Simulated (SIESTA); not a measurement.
A self-consistent single point of LiI (I4mm, 2 atoms in the cell) with SIESTA.

Method of the run: SIESTA with GGA PBE, numerical atomic orbitals TZP, PseudoDojo PBE stringent norm-conserving potentials (rewritten from UPF to PSML).

```yaml
crystal:
  lattice:
    - [0.00000, 3.02505, 3.02505]
    - [3.02505, 0.00000, 3.02505]
    - [3.02505, 3.02505, 0.00000]
  atoms:
    - { symbol: Li, position: [0.00826, 0.00826, 0.99174] }
    - { symbol: I, position: [0.50000, 0.50000, 0.50000] }
```

Reference input (self-consistent single point, DFT, GGA PBE, numerical atomic orbitals TZP, PseudoDojo PBE standard norm-conserving potentials (rewritten from UPF to PSML)): XC.functional = GGA; XC.authors = PBE; potentials = PseudoDojo PBE standard; PAO.BasisSize = TZP; PAO.EnergyShift = 0.01 Ry; MeshCutoff = 300 Ry; kgrid.MonkhorstPack = 6 6 6; OccupationFunction = FD; ElectronicTemperature = 50 meV; PAO.Polarization.NonPerturbative = true; MaxSCFIterations = 150; SCF.Mixer.Method = Pulay. This run's input differs from it in these lines:

```diff
@@ -1,2 +1,2 @@
-# files in the folder: Li.psml I.psml (PseudoDojo PBE standard)
+# files in the folder: Li.psml I.psml (PseudoDojo PBE stringent)
 SystemName  LiI
@@ -27,3 +27,3 @@
 PAO.Polarization.NonPerturbative true
-MeshCutoff                   300 Ry
+MeshCutoff                   165 Ry
 %block kgrid.MonkhorstPack
```

Log, with long lists cut:

```
        iscf     Eharris(eV)        E_KS(eV)     FreeEng(eV)     dDmax    Ef(eV) dHmax(eV)
   scf:    1    -8674.220627    -8686.057394    -8686.057448  3.474814 -0.386744 43.697349
   scf:    2    -8714.213589    -8701.550425    -8701.550425  1.350640 -1.588843 21.830074
   scf:    3    -8708.549515    -8706.084126    -8706.084126  0.756484 -1.279959  1.626747
   scf:    4    -8706.092837    -8706.097612    -8706.097612  0.092016 -2.457189  0.972836
   scf:    5    -8706.122172    -8706.113508    -8706.113508  0.065304 -2.123174  0.038843
   scf:    6    -8706.113518    -8706.113517    -8706.113517  0.004023 -2.106368  0.020372
   scf:    7    -8706.113524    -8706.113521    -8706.113521  0.001067 -2.114202  0.003616
   scf:    8    -8706.113522    -8706.113521    -8706.113521  0.000466 -2.115874  0.000799
   scf:    9    -8706.113521    -8706.113521    -8706.113521  0.000117 -2.115680  0.000398
   scf:   10    -8706.113521    -8706.113521    -8706.113521  0.000009 -2.115795  0.000116
SCF Convergence by DM+H criterion
max |DM_out - DM_in|         :     0.0000092287
max |H_out - H_in|      (eV) :     0.0001164297
SCF cycle converged after 10 iterations

Using DM_out to compute the final energy and forces

siesta: E_KS(eV) =            -8706.1135

siesta: E_KS - E_eggbox =     -8706.1135

siesta: Atomic forces (eV/Ang):
     1   -0.000306   -0.000306    0.009371
     2   -0.000070   -0.000070   -0.005937
   Tot   -0.000376   -0.000376    0.003434
   Max    0.009371
   Res    0.004533    sqrt( Sum f_i^2 / 3N )
   Max    0.009371    constrained

Stress tensor Voigt[x,y,z,yz,xz,xy] (kbar):       32.34       32.34       31.31       -2.84       -2.84       -2.84
(Free)E + p*V (eV/cell)    -8707.2192
Target enthalpy (eV/cell)    -8706.1135

siesta: Program's energy decomposition (eV):
siesta: FreeEng =     -8706.113521

   [... lines left out ...]
siesta:     0.020186   -0.001771   -0.001771
siesta:    -0.001771    0.020186   -0.001771
siesta:    -0.001771   -0.001771    0.019541

siesta: Cell volume =         55.364027 Ang**3

siesta: Pressure (static):
siesta:                Solid            Molecule  Units
siesta:          -0.00021751         -0.00021606  Ry/Bohr**3
siesta:          -0.01997066         -0.01983786  eV/Ang**3
siesta:         -31.99653256        -31.78376189  kBar
```

The run converged in 10 iterations. Against the reference run the pressure goes from -0.37 to -3.20 GPa, the largest force goes from 0.027 to 0.009 eV/Å and the gap on the mesh goes from 4.483 to 4.465 eV. The smaller force is no improvement: along z, the force on the displaced Li changes sign, from -0.027 (back towards its site) to 0.009 eV/Å (away from it). The stringent iodine potential puts 4s, 4p and 4d in the valence, and 165 Ry is a coarse mesh for such compact shells. The forces no longer sum to zero (0.003 eV/Å is left along z), so this run's forces and pressure shouldn't be taken as converged. As potential and mesh change together, the shifts can't be assigned to the potential alone.

The starting cell has typed, rounded lattice constants, without a prior relaxation at this level. Its lattice was rescaled by up to half a per cent. One atom was moved a little off its site on purpose. Spin-orbit coupling is off. Values carry the incompleteness of an atom-centred basis.
